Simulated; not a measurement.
This concerns the strain energy of MgSe, cell A over cell B. The value is E(A) − E(B), in meV per atom.

A: MgSe (wurtzite, P6₃mc), 4 atoms in the cell, strained: lattice held at the given values; this is a cell whose start was taken from, or built on, an entry of a structure database, and that this text hasn't matched to a measured one, k-point mesh 8×8×4 on the run's own vectors.
```
MgSe
1.0
    4.05261     0.00000     0.00000
   -2.02631     3.50966     0.00000
    0.00000     0.00000     6.95305
Mg Se
2 2
Direct
  0.66667   0.33333   0.50466
  0.33333   0.66667   0.00466
  0.66667   0.33333   0.87034
  0.33333   0.66667   0.37034
```

B: MgSe (wurtzite, P6₃mc), 4 atoms in the cell, strained: lattice held at the given values; this is a cell whose start was taken from, or built on, an entry of a structure database, and that this text hasn't matched to a measured one, k-point mesh 8×8×5 on the run's own vectors.
```
MgSe
1.0
    4.22147     0.00000     0.00000
   -2.11073     3.65590     0.00000
    0.00000     0.00000     6.81672
Mg Se
2 2
Direct
  0.66667   0.33333   0.49819
  0.33333   0.66667   0.99819
  0.66667   0.33333   0.87681
  0.33333   0.66667   0.37681
```

Computed with an electronic-structure code (plane waves, PAW), its PAW set soft_1, cutoff 420 eV, 500 eV for r2SCAN. The structures are at rest with PBE, within the held lattices; other levels are single points on them. HSE06 runs on coarser k-point meshes, mended by the PBE difference between the two meshes. Neutral cells; Fermi-Dirac smearing of at most 0.05 eV in the solids, energies taken to zero width. The lattices are those relaxed with PBE or held as stated, so at other levels the solids can be strained, which adds to the spread. A dispersion term (D3(BJ), or D4 for r2SCAN) was computed beside these levels and is taken off wherever the name lacks it. Space groups of crystals are read within 0.01 Å. No zero-point or thermal terms.

Q: Give the value at the level PBE.

A: 36 meV/atom for A less B, so MgSe (wurtzite, P6₃mc) (B) lies lower.

Q: How does the value move with the functional?

A: 
```tsv
Functional	value (meV/atom)	less PBE
r2SCAN	26	-10
HSE06	27	-9
```

The levels shown span 10 meV/atom, from r2SCAN (26) to PBE (36).

The program is a first-principles code.
